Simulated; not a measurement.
## Band gap of BeI₂ (Ibam, No. 72) at several levels of theory

No measured value is used here.

```csv
level (code),value (eV),cell (Å³/atom)
LDA,3.59,31.32
PBEsol,(withheld),35.22
r²SCAN,4.42,37.43
r²SCAN-D4,4.33,35.13
r²SCAN+rVV10,(withheld),33.99
HSE06,5.03,37.43
PBE0,5.76,37.43
```

### Question
Fill in the missing entries.

### Answer

- PBEsol, value (eV): 3.89
- r²SCAN+rVV10, value (eV): 4.23

Computed values are for a static lattice. Spin–orbit coupling is included only where a level's name says +SOC; with heavier elements it mostly lowers gaps and can invert bands.  LDA, PBEsol, r²SCAN, r²SCAN-D4, r²SCAN+rVV10, HSE06, PBE0: the gap is read on the k mesh or supercell of the run alone and can be too large. Values are at the level's own equilibrium cell; HSE06 at the r²SCAN cell; PBE0 at the r²SCAN cell. K meshes differ between the levels. The program's density-functional and Hartree–Fock values are scalar-relativistic unless marked +SOC, with PAW data made under PBE.
